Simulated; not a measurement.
Structures of equal composition on the (000-1) surface of 4H silicon carbide (C plane on top): 2x2 C adatom at H3; 2x2 C adatom at T1; 2x2 C adatom at T4. The slabs share one bottom face, and each structure is named by its start. These are constructed structures in small cells; real faces may alloy, dewet or reconstruct in larger ones, and not all known structures of the face are among them. Slabs of about 11 Å with all that they carry, Fermi-Dirac smearing of 0.025 eV. Bottom of the slabs: H caps. Relaxed from the named starts with such symmetry as they have, on meshes of like density; energies extrapolated to zero smearing; no spin-orbit coupling, no U. Spin-polarised runs, if any, are marked in brackets, and their order is one that fits the cell; the others ran without spin. Where a second, spin-polarised start was run, the lower counts.

Host crystal: 4H silicon carbide, with a band gap (PBE, scalar-relativistic without spin-orbit coupling).

All values below come from r2SCAN, at the PBE geometry (plane waves to 500 eV, PAW).

Question: Put the candidates in order of energy per 1x1 cell, lowest first, for r2SCAN, at the PBE geometry.

Answer: 2x2 C adatom at H3 (0.000 eV), 2x2 C adatom at T1 (0.249 eV, no gap over 0.04 eV on the mesh), 2x2 C adatom at T4 (0.344 eV (3 C–C bonds formed), a narrow gap of 0.29 eV by band count)
